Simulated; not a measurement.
Given:

Host crystal: monolayer 1H WS2, with a band gap (PBE, scalar-relativistic without spin-orbit coupling).

End structure of Al on monolayer 1H WS2, one in a 3x3 cell, started at the site 'bridge S-S (span 3.2 Å)':

```
CELL_PARAMETERS angstrom
      9.56220     0.00000     0.00000
     -4.78110     8.28111     0.00000
      0.00000     0.00000    22.50000
ATOMIC_POSITIONS crystal
  W  0.11000 0.22016 0.50089
  W  0.10474 0.55244 0.50030
  W  0.10933 0.88833 0.50044
  W  0.44200 0.22109 0.50045
  W  0.44444 0.55556 0.50000
  W  0.44363 0.88646 0.50033
  W  0.77791 0.22551 0.50032
  W  0.77670 0.55333 0.50035
  W  0.77468 0.88602 0.50000
  S  0.22165 0.10873 0.57144
  S  0.22172 0.44600 0.57103
  S  0.22028 0.77585 0.57028
  S  0.55436 0.10995 0.57026
  S  0.55434 0.44333 0.57051
  S  0.55445 0.77581 0.57041
  S  0.88425 0.10862 0.57105
  S  0.88664 0.44361 0.57153
  S  0.88685 0.77590 0.57045
  S  0.22045 0.10989 0.43031
  S  0.21991 0.44272 0.43083
  S  0.21974 0.77575 0.43060
  S  0.55448 0.11050 0.43062
  S  0.55319 0.44219 0.43027
  S  0.55453 0.77577 0.43000
  S  0.88753 0.11040 0.43082
  S  0.88704 0.44316 0.42935
  S  0.88799 0.77706 0.43033
  Al 0.10085 0.23025 0.65275
```

Model: 28-atom slab, 2x2x1 mesh, Fermi-Dirac 0.01 eV, dipole correction, 1 atoms held, the rest relaxed; no symmetry held; spin-polarised, no spin-orbit, no U, no dispersion correction. The slab shows no gap over 0.04 eV on its mesh. The starting moment vanished. At the end it is bonded to 2 S. In PBE it is, or lies within 0.03 eV of, the lowest of the starts that converged.

A negative adsorption energy means that the adsorbate is more stable on the surface than in its reference.

Predict the work function of the top face from PBE run with an electronic-structure code.

3.50 eV

What change of the step from the bottom to the top vacuum level, against the clean slab does PBE give?

-0.51 eV

Estimate the adsorption energy against an atom of fcc Al that PBE returns for this input.

2.31 eV
